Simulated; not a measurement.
Cell and atoms of anatase TiO2, F interstitial: The frame is taken from a snapshot of dynamics held at 300 K (mean kinetic temperature of the stretch 285 K), run with the CHGNet potential and a short-range wall. The name is that of the starting crystal, which the dynamics can distort; the cell is held at a set size, which can lie a per cent or two off the relaxed lattice, and any defect was built in by hand and is neutral. The stretch lasted under a few ps.

```yaml
crystal:
  lattice:
    - [7.66159, 0.00000, 0.00000]
    - [0.00000, 7.66159, 0.00000]
    - [0.00000, 0.00000, 9.78251]
  atoms:
    - { symbol: Ti, position: [0.00424, 0.25720, 0.25476] }
    - { symbol: Ti, position: [0.00108, 0.98172, 0.00539] }
    - { symbol: O, position: [0.01413, 0.23419, 0.05835] }
    - { symbol: O, position: [0.25050, 0.25645, 0.29466] }
    - { symbol: O, position: [0.97351, 0.99293, 0.21638] }
    - { symbol: O, position: [0.00002, 0.23365, 0.45712] }
    - { symbol: Ti, position: [0.25024, 0.99887, 0.74959] }
    - { symbol: Ti, position: [0.25541, 0.26299, 0.50778] }
    - { symbol: O, position: [0.25528, 0.99380, 0.55050] }
    - { symbol: O, position: [0.99709, 0.97891, 0.79342] }
    - { symbol: O, position: [0.25104, 0.25046, 0.70621] }
    - { symbol: O, position: [0.24443, 0.99077, 0.95622] }
    - { symbol: Ti, position: [0.99212, 0.74566, 0.25044] }
    - { symbol: Ti, position: [0.01077, 0.48254, 0.99549] }
    - { symbol: O, position: [0.01023, 0.74671, 0.04292] }
    - { symbol: O, position: [0.25072, 0.74678, 0.29284] }
    - { symbol: O, position: [0.99570, 0.50110, 0.20473] }
    - { symbol: O, position: [0.98762, 0.75447, 0.46276] }
    - { symbol: Ti, position: [0.25908, 0.50804, 0.76406] }
    - { symbol: Ti, position: [0.24177, 0.75443, 0.50755] }
    - { symbol: O, position: [0.24333, 0.50269, 0.55387] }
    - { symbol: O, position: [0.01671, 0.59323, 0.78967] }
    - { symbol: O, position: [0.26495, 0.74329, 0.70552] }
    - { symbol: O, position: [0.24674, 0.46304, 0.96072] }
    - { symbol: Ti, position: [0.50245, 0.26070, 0.25195] }
    - { symbol: Ti, position: [0.48734, 0.99961, 0.00132] }
    - { symbol: O, position: [0.51358, 0.24292, 0.05241] }
    - { symbol: O, position: [0.74691, 0.25748, 0.28893] }
    - { symbol: O, position: [0.48704, 0.99539, 0.20509] }
    - { symbol: O, position: [0.49522, 0.25439, 0.45452] }
    - { symbol: Ti, position: [0.74245, 0.97860, 0.75285] }
    - { symbol: Ti, position: [0.75786, 0.23301, 0.49705] }
    - { symbol: O, position: [0.74064, 0.99048, 0.53863] }
    - { symbol: O, position: [0.48577, 0.00425, 0.79706] }
    - { symbol: O, position: [0.71405, 0.23445, 0.68444] }
    - { symbol: O, position: [0.73597, 0.98008, 0.95208] }
    - { symbol: Ti, position: [0.49054, 0.74812, 0.24306] }
    - { symbol: Ti, position: [0.51206, 0.50844, 0.00169] }
    - { symbol: O, position: [0.47797, 0.75163, 0.02667] }
    - { symbol: O, position: [0.73028, 0.74969, 0.28795] }
    - { symbol: O, position: [0.49396, 0.50615, 0.19441] }
    - { symbol: O, position: [0.49484, 0.71537, 0.44882] }
    - { symbol: Ti, position: [0.75893, 0.49320, 0.74933] }
    - { symbol: Ti, position: [0.73922, 0.74393, 0.49782] }
    - { symbol: O, position: [0.77226, 0.49118, 0.54730] }
    - { symbol: O, position: [0.50920, 0.50662, 0.79178] }
    - { symbol: O, position: [0.72156, 0.74743, 0.70159] }
    - { symbol: O, position: [0.74908, 0.54988, 0.95961] }
    - { symbol: F, position: [0.92624, 0.32140, 0.84231] }
```

Level of theory: PBE, scalar-relativistic without spin-orbit coupling (plane waves to 420 eV, PAW). Sampling: a 2×2×2 Γ-centred mesh; Fermi-Dirac width 0.02 eV; collinear spin, started from a total moment of 1 μB (at the end a net moment of 0.9 μB).

### Question
What static pressure (without the ions' kinetic part) does the frame have on this sampling and cutoff?

### Answer
-2.85 GPa

### Question
What forces act on the atoms?

### Answer

```tsv
atom	Fx	Fy	Fz
Ti1	0.03	-0.82	-0.49
Ti2	-0.70	0.61	-0.43
O3	-0.16	0.61	0.40
O4	-0.37	0.15	0.14
O5	0.58	-0.56	-0.59
O6	0.50	0.13	0.21
Ti7	-0.49	0.63	0.35
Ti8	0.17	-0.15	-0.45
O9	-0.04	0.14	-0.35
O10	-0.46	0.13	0.06
O11	-0.24	0.27	0.39
O12	-0.62	0.39	0.08
Ti13	0.10	1.15	0.52
Ti14	-1.34	0.01	0.65
O15	0.26	-0.40	0.76
O16	-1.76	0.10	0.54
O17	-0.06	-0.44	-0.40
O18	1.05	-0.25	-0.86
Ti19	0.43	-0.96	-1.49
Ti20	0.32	-0.53	-1.78
O21	-0.25	-0.53	-0.30
O22	-0.16	-1.24	0.41
O23	0.24	0.95	0.62
O24	0.41	0.60	-0.66
Ti25	-0.19	-0.98	-0.55
Ti26	0.73	0.49	0.50
O27	-0.05	0.83	-0.77
O28	0.00	0.09	0.34
O29	0.07	0.08	0.05
O30	0.00	0.02	0.14
Ti31	0.28	1.26	0.30
Ti32	-0.71	0.37	0.29
O33	0.05	-0.64	-0.29
O34	0.54	-0.16	-0.42
O35	0.08	0.39	1.20
O36	0.95	0.18	-0.11
Ti37	-0.15	0.99	0.74
Ti38	1.02	-0.11	-0.60
O39	-0.16	-0.67	0.87
O40	1.72	-0.28	0.33
O41	0.03	-0.72	0.55
O42	-0.43	0.62	0.53
Ti43	-0.50	-0.57	-0.45
Ti44	-0.44	-0.29	-0.41
O45	-0.08	0.58	0.54
O46	-0.49	-0.50	0.27
O47	0.14	-0.51	-0.08
O48	0.00	-1.21	-0.08
F49	0.16	0.77	-0.18
```
(forces in eV/Å)
